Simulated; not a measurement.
Start from HgSe in the zinc blende structure (space group F-43m, No. 216; a = 6.133 Å).

All numbers come from PBEsol, scalar-relativistic without spin-orbit coupling.

Strains are applied to the cell and any free atomic positions relax.

One change was made to it. Results:

The band gap is still zero; the pressure goes from zero to -1.4 GPa; the energy rises by 4.0 meV/atom.

Problem. Name the change that was made.
A. isotropic strain +2.00 %
B. isotropic strain +1.00 %
C. isotropic strain −1.50 %

Solution. B, isotropic strain +1.00 %. For comparison, the energy relative to the base in the other runs: isotropic strain +2.00 % gives +15 meV/atom; isotropic strain −1.50 % gives +10 meV/atom.

A case with no gap was solved on a k-mesh chosen for an insulator, which is coarse for it. Spin-orbit coupling, missing from the scalar runs, can matter with Hg. Stability against distortions was not tested. The final runs are not spin-polarised. The zero gap is expected: zinc blende HgSe is a semimetal with inverted bands, whose highest filled and lowest empty states meet at Γ.
